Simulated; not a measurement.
# A computed series for ZnInGaO4: pressure series

Take ZnInGaO4 (space group R3m, No. 160; a = 3.356 Å, c = 26.114 Å (hexagonal axes)) as the base. This is an ordered model, with Ga and Zn in separate layers; in the real crystal they share their sites at random.

Cell and atoms are relaxed at each pressure.

Method: plane-wave PAW DFT at the PBE level (unnamed code 420 eV), no SOC, earlier PAW set.

Notes on the quantities. electron mass: principal values; the two in-plane ones are equal by symmetry, so 0.20 and 0.21 mₑ at 9 GPa differ only by rounding.

```
variant              density  band gap               electron mass
----------------  ----------  --------  --------------------------
base              6.14 g/cm³   1.11 eV  0.17, 0.19, 0.19 mₑ (at Γ)
pressure 0.9 GPa  6.18 g/cm³         ?  0.17, 0.19, 0.19 mₑ (at Γ)
pressure 2.1 GPa  6.22 g/cm³   1.17 eV  0.18, 0.19, 0.19 mₑ (at Γ)
pressure 9 GPa             ?   1.32 eV  0.19, 0.20, 0.21 mₑ (at Γ)
```

Complete the table.


- pressure 0.9 GPa, band gap: 1.14 eV
- pressure 9 GPa, density: 6.47 g/cm³

Load acts through the strain it causes; cell and atoms are relaxed under it. Effective masses come from finite differences of ±0.01 Å⁻¹. No phonon test of stability was made. No other phases were tried under pressure.
